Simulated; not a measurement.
Surface energy of the (110) surface of rutile GeO2 in its 1x1 cell (cut with top plane O, bottom plane O), outermost plane spacing 1.22 Å in the ideal cut, worked from total energies, which count from the potentials' own zero.

Method: PBE (plane waves to 420 eV, PAW).

Set-up: 24 atoms, Ge8O16, 12.0 Å thick at the start; mesh 9x4x1; 0.025 eV smearing; dipole correction on; all atoms relaxed; held to the start's symmetry, so lower structures may exist; no spin, no spin-orbit, no U.

```csv
quantity,value
"slab, Ge8O16",-43435.5765 eV
"bulk cell, Ge2O4, on the slab's in-plane mesh",-10859.3377 eV
area of one face,18.436 Å²
```

What surface energy follows, as the mean over the slab's two faces?

the slab holds N = 4 bulk cells, so E(slab) − N·E(bulk) = 1.774 eV. Divided by 2A = 36.87 Å² this is 48.1 meV/Å², and with 1 eV/Å² = 16.02 J/m², γ = 0.77 J/m².
